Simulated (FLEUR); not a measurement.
**Worked example: self-consistent single point of ZnGeP2 (I-42d, 8 atoms in the cell) in FLEUR**

Level of theory: FLEUR with PBE, all-electron FLAPW (FLEUR), scalar-relativistic valence.

The input file:

Input of the input generator:

```
ZnGeP2
&input film=f /
-5.1074308272 5.1074308272 10.0689993640
5.1074308272 -5.1074308272 10.0689993640
5.1074308272 5.1074308272 -10.0689993640
1.0
1.0 1.0 1.0

8
30 0.7500000000 0.2500000000 0.5000000000
30 -0.0000000000 -0.0000000000 -0.0000000000
32 0.2500000000 0.7500000000 0.5000000000
32 0.5000000000 0.5000000000 0.0000000000
15 0.1295600000 0.6250000000 0.0045600000
15 0.3750000000 0.3795600000 0.5045600000
15 0.6204400000 0.1250000000 0.9954400000
15 0.8750000000 0.8704400000 0.4954400000

&comp jspins=1 /
&kpt div1=5 div2=5 div3=5 /
&end /
```

```xml
<?xml version="1.0" encoding="UTF-8" standalone="no"?>
<fleurInput fleurInputVersion="0.39">
   <comment>
      ZnGeP2                                                                                              
   </comment>
   <calculationSetup>
      <cutoffs Kmax="4.1" Gmax="14.3" GmaxXC="14.3" numbands="0"/>
      <scfLoop itmax="80" minDistance="0.00001" maxIterBroyd="40" imix="Anderson" alpha="0.05" precondParam="0.0" spinf="2.0"/>
      <coreElectrons ctail="T" frcor="F" kcrel="0" coretail_lmax="0"/>
      <xcFunctional name="pbe" relativisticCorrections="F"/>
      <magnetism jspins="1"/>
      <soc l_soc="F" theta="0.0" phi="0.0" spav="F"/>
      <expertModes spex="0" secvar="F"/>
      <geometryOptimization l_f="T" forcealpha="1.0" forcemix="BFGS" epsdisp="0.00001" epsforce="0.00001"/>
      <ldaU l_linMix="F" mixParam="0.05" spinf="1.0"/>
   </calculationSetup>
   <cell>
      <bzIntegration valenceElectrons="72.0" mode="hist" fermiSmearingEnergy="0.00073499">
         <kPointListSelection listName="default-1"/>
         <!-- k-points included here -->
         <xi:include xmlns:xi="http://www.w3.org/2001/XInclude" href="kpts.xml"> </xi:include>
      </bzIntegration>
      <!-- symmetry operations included here -->
      <xi:include xmlns:xi="http://www.w3.org/2001/XInclude" href="sym.xml"> </xi:include>
      <bulkLattice scale="1.0">
         <bravaisMatrix>
            <row-1>   -5.1074308272000000     5.1074308272000000    10.0689993639999997</row-1>
            <row-2>    5.1074308272000000    -5.1074308272000000    10.0689993639999997</row-2>
            <row-3>    5.1074308272000000     5.1074308272000000   -10.0689993639999997</row-3>
         </bravaisMatrix>
      </bulkLattice>
   </cell>
   <atomSpecies>
      <species name="Zinc (Zn)" element="Zn" atomicNumber="30">
         <mtSphere radius="2.47" gridPoints="869" logIncrement="0.014"/>
         <atomicCutoffs lmax="10" lnonsphr="8"/>
         <electronConfig flipSpins="F">
            <coreConfig>(1s1/2) (2s1/2) (2p1/2) (2p3/2) (3s1/2) (3p1/2) (3p3/2)</coreConfig>
            <valenceConfig>(4s1/2) (3d3/2) (3d5/2)</valenceConfig>
         </electronConfig>
         <energyParameters s="4" p="4" d="3" f="4"/>
         <lo type="HELO" l="2" n="4" eDeriv="0"/>
      </species>
      <species name="Germanium (Ge)" element="Ge" atomicNumber="32">
         <mtSphere radius="2.42" gridPoints="853" logIncrement="0.015"/>
         <atomicCutoffs lmax="10" lnonsphr="8"/>
         <electronConfig flipSpins="F">
            <coreConfig>(1s1/2) (2s1/2) (2p1/2) (2p3/2) (3s1/2) (3p1/2) (3p3/2)</coreConfig>
            <valenceConfig>(4s1/2) (3d3/2) (3d5/2) (4p1/2) (4p3/2)</valenceConfig>
            <stateOccupation state="(4p1/2)" spinUp="0.3333333333333" spinDown="0.3333333333333"/>
            <stateOccupation state="(4p3/2)" spinUp="0.6666666666667" spinDown="0.6666666666667"/>
         </electronConfig>
         <energyParameters s="4" p="4" d="3" f="4"/>
         <lo type="HELO" l="2" n="4" eDeriv="0"/>
      </species>
      <species name="Phosphorous (P)" element="P" atomicNumber="15">
         <mtSphere radius="1.57" gridPoints="555" logIncrement="0.02"/>
         <atomicCutoffs lmax="6" lnonsphr="4"/>
         <electronConfig flipSpins="F">
            <coreConfig>(1s1/2) (2s1/2) (2p1/2) (2p3/2)</coreConfig>
            <valenceConfig>(3s1/2) (3p1/2) (3p3/2)</valenceConfig>
            <stateOccupation state="(3p1/2)" spinUp="0.5" spinDown="0.5"/>
            <stateOccupation state="(3p3/2)" spinUp="1.0" spinDown="1.0"/>
         </electronConfig>
         <energyParameters s="3" p="3" d="3" f="4"/>
      </species>
   </atomSpecies>
   <atomGroups>
      <atomGroup species="Zinc (Zn)">
         <relPos label="                   1">-1.000/4.000 1.000/4.000 1.000/2.000</relPos>
         <relPos label="                   2">.0000000000 .0000000000 .0000000000</relPos>
         <force calculate="T" relaxXYZ="TTT"/>
      </atomGroup>
      <atomGroup species="Germanium (Ge)">
         <relPos label="                   3">1.000/4.000 -1.000/4.000 1.000/2.000</relPos>
         <relPos label="                   4">1.000/2.000 1.000/2.000 .0000000000</relPos>
         <force calculate="T" relaxXYZ="TTT"/>
      </atomGroup>
      <atomGroup species="Phosphorous (P)">
         <relPos label="                   5">.1295600000 -3.000/8.000 .0045600000</relPos>
         <relPos label="                   6">3.000/8.000 .3795600000 -.4954400000</relPos>
         <relPos label="                   7">-.3795600000 1.000/8.000 -.0045600000</relPos>
         <relPos label="                   8">-1.000/8.000 -.1295600000 .4954400000</relPos>
         <force calculate="T" relaxXYZ="TTT"/>
      </atomGroup>
   </atomGroups>
   <output dos="F" band="F" slice="F">
      <checks vchk="F" cdinf="F"/>
      <bandDOS minEnergy="-.5*Htr" maxEnergy="0.5*Htr" sigma="0.015" storeEVData="T"/>
      <vacuumDOS vacdos="F" integ="F" star="F" nstars="0" locx1="0.0" locy1="0.0" locx2="0.0" locy2="0.0" nstm="0" tworkf="0.0"/>
      <unfoldingBand unfoldBand="F" supercellX="1" supercellY="1" supercellZ="1"/>
      <plotting iplot="0" polar="F">
         <plot TwoD="T" vec1="  1.0  0.0  0.0" vec2="  0.0  1.0  0.0" vec3="  0.0  0.0  1.0" zero="  0.0  0.0  0.0" file="plot"/>
      </plotting>
      <chargeDensitySlicing numkpt="0" minEigenval="0.0" maxEigenval="0.0" nnne="0" pallst="F"/>
      <specialOutput eonly="F"/>
      <magneticCircularDichroism mcd="F" energyLo="-10.0" energyUp="0.0"/>
   </output>
  <!-- We include the file relax.xml here to enable relaxations (see documentation) -->
  <xi:include xmlns:xi="http://www.w3.org/2001/XInclude" href="relax.xml"> <xi:fallback/> </xi:include>
</fleurInput>
```

Output (repeated stretches shortened):

```
      Welcome to FLEUR        (www.flapw.de)
      MaX-Release 8.1          (www.max-centre.eu)

 ========== k-point set info ==========
 Selected k-point list: default-1
 k-point list type: mesh
 5 x 5 x 5
 Number of k points: 18

 ------------Calculation Setup---------------------------
           1           2           3           6           9          18
 Number of basis functions:         1278
 Iteration:     1   Distance:      10.25101829 me/bohr^3
 Iteration:     2   Distance:       9.11668919 me/bohr^3
 Iteration:     3   Distance:       5.82154788 me/bohr^3
 Iteration:     4   Distance:       3.15552318 me/bohr^3
 Iteration:     5   Distance:       2.59133437 me/bohr^3
 Iteration:     6   Distance:       0.66990830 me/bohr^3
   [... 7 lines left out ...]
 Iteration:    14   Distance:       0.00038130 me/bohr^3
 Iteration:    15   Distance:       0.00029935 me/bohr^3
 Iteration:    16   Distance:       0.00004403 me/bohr^3
 Iteration:    17   Distance:       0.00001280 me/bohr^3
 Iteration:    18   Distance:       0.00000783 me/bohr^3
 Reset of history

 Run finished successfully
 Stop message:
   Structural relaxation: new displacements generated

[file out, last iteration]
             iter=     19
          p o t e n t i a l   g e n e r a t o r
[...]
          integral of pseudo charge density inside the slab=        0.000000   0.000000
     coulomb potential in the interstitial region:
          density-coulomb potential integrals
          total density-coulomb potenti   -14033.6524153681
          density-effective potential integrals for spin  1
          total density-effective poten   -1.4547579068E+04
          charge density-energy density integrals
          total charge density-energy d   -3.9580351963E+02
 Updated energy parameters for spin:           1
  Atom    1 4s branch from -4.40 to  0.97 htr. ; e_l =  0.0558
  Atom    1 4p branch from -2.71 to  1.54 htr. ; e_l =  0.2251
  Atom    1 3d branch from -9.99 to  0.02 htr. ; e_l = -0.0194
  Atom    1 4f branch from -9.99 to  3.12 htr. ; e_l =  0.5636
  Atom    1-4d branch from  1.97 to  1.97 htr. ; e_l(l  1.9716
  Atom    2 4s branch from -5.80 to  0.58 htr. ; e_l = -0.1325
  Atom    2 4p branch from -3.86 to  1.19 htr. ; e_l =  0.0983
  Atom    2 3d branch from -9.99 to -0.67 htr. ; e_l = -0.6806
  Atom    2 4f branch from -9.99 to  3.00 htr. ; e_l =  0.4707
  Atom    2-4d branch from  1.71 to  1.71 htr. ; e_l(l  1.7081
  Atom    3 3s branch from -5.93 to  2.82 htr. ; e_l = -0.5508
  Atom    3 3p branch from -4.11 to  3.29 htr. ; e_l = -0.3921
  Atom    3 3d branch from -9.99 to  3.25 htr. ; e_l = -0.2143
  Atom    3 4f branch from -9.99 to  7.28 htr. ; e_l = -0.0524
[...]
 fermi energy and band-weighting factors:
at   0.40000   0.60000  -0.40000   k-weight:    0.032000
   55 eigenvalues :
   -0.689984   -0.689955   -0.689834   -0.689822   -0.689447   -0.689403   -0.688670   -0.688656
   -0.688366   -0.688358   -0.232073   -0.228563   -0.169374   -0.155133   -0.067014   -0.059568
   -0.032111   -0.031287   -0.029972   -0.028525   -0.026185   -0.024543   -0.023657   -0.021782
   -0.019288   -0.000489    0.066724    0.066976    0.085583    0.096460    0.112836    0.130681
    0.134165    0.156592    0.167402    0.180944    0.269155    0.294594    0.298224    0.303429
    0.336358    0.341107    0.373934    0.374398    0.422581    0.427663    0.452850    0.463862
    0.536382    0.539896    0.558671    0.559596    0.566721    0.571186    0.608298
   [... 2 blocks of this kind left out ...]

[...]
FERMIE:
          first approx. to ef    (T=0)  :   0.224696 htr   (energy of the highest occ. eigenvalue)
          number of occ. states  (T=0)  :        648
          first approx. to seigv (T=0)  : -13.707229 htr
          sum of weights of occ. states :  36.000000
          sum of semicore charge        :   0.000000 e
FERHIS:  Fermi-Energy by histogram:
          bandgap                     :   0.044459 htr
          charge neutrality (T=0)     :   0.000000    (zero if the highest occ. eigenvalue is "entirely" occupied)
          no eigenvalues within 8 tkb of ef reverts to the t=0 k method.
          number of occ. states       :       648
          sum of the valence weights  :   36.000000
          entropy         :   0.000000 *kb htr/K =   0.00000 htr/K
          sum of val. single particle energies:       -13.7072285785 htr
 Direct bandgap for spin            1 :    5.0051985898765083E-002  Htr
 at k-point           18  with k-vector    0.0000000000000000        0.0000000000000000        0.0000000000000000
          valence density: spin= 1
[...]
     l-like charge
     atom     s        p        d        f        total
 -->  1    0.68712  0.73671  9.84671  0.02796   11.30859
 -->  2    1.18142  1.43384 10.11978  0.02950   12.77437
 -->  3    0.63182  0.82421  0.01905  0.00076    1.47594
          total charge for spin  1=   72.000000
          interst. charge =      17.930318
          mt charge=             11.308589   12.774372    1.475940
          total charge  =   72.000000
          z= 30.     r(1)=  0.130362E-04     dx= 0.014000     m.t.index= 869
               n    l     j    energy       weight
               1.   0.   0.5 -349.6158      2.0000
               2.   0.   0.5  -42.2028      2.0000
               2.   1.   0.5  -37.1221      2.0000
               2.   1.   1.5  -36.2449      4.0000
               3.   0.   0.5   -4.3979      2.0000
               3.   1.   0.5   -2.7896      2.0000
               3.   1.   1.5   -2.6769      4.0000
          atom type    1  (spin 1)
          kinetic energy=  0.171626185384E+04     sum of the eigenvalues= -0.102794359508E+04
          0.00116209  electrons lost from core.
   [... 2 blocks of this kind left out ...]

          total charge for spin  1=  184.000000
          interst. charge =      17.980832
          mt charge=             29.307512   30.774153   11.463960
          total charge  =  184.000000
          zc=   184.000000     qfix=    1.000000
     t o t a l  e n e r g y
          sum of eigenvalues =             -5228.0806988968
          density-coulomb potential int   -14033.6524153681
          density-effective potential i   -14547.5790684880
          charge density-ex.-corr.energ     -395.8035196349
          el.-nucl. inter. diff. m.t.       4328.3575699482
          Madelung term for atom type:       -15.2225285690
          el.-nucl. inter. diff. m.t.       5056.6528727946
          Madelung term for atom type:       -21.1634668359
          el.-nucl. inter. diff. m.t.       1586.9509667809
          Madelung term for atom type:       -57.4158359172
 ---->    total energy=                    -9158.8945985736 htr
 ---->    (input%tkb*entropy) TS=              0.0000000000 htr
 ---->    free energy=                     -9158.8945985736 htr
      extrapolation for T->0
 ---->    total electron energy=           -9158.8945985736 htr
 ***** TOTAL FORCES ON ATOMS *****
 TOTAL FORCE FOR ATOM TYPE=  1  X=  5.107   Y=  0.000   Z= -5.034
                       FX_TOT= 0.000000 FY_TOT= 0.000000 FZ_TOT= 0.000000
 TOTAL FORCE FOR ATOM TYPE=  2  X=  0.000   Y=  5.107   Z= -5.034
                       FX_TOT= 0.000000 FY_TOT= 0.000000 FZ_TOT= 0.000000
 TOTAL FORCE FOR ATOM TYPE=  3  X= -2.554   Y=  2.600   Z= -2.517
                       FX_TOT= 0.000000 FY_TOT=-0.004792 FZ_TOT= 0.000000
```

The run converged in 18 iterations. FLEUR gives forces in its relaxation mode, with a further iteration, so its stop message speaks of a relaxation.

The starting cell comes from a database of computed structures (which also holds hypothetical and non-ambient phases and stackings), without a prior relaxation at this level. Its lattice was rescaled by a random factor within 2.5 % of one. Values depend on the basis (sphere radii, cutoffs, local orbitals), which need not be converged.

Cost on one core of a shared machine: roughly 7 min.
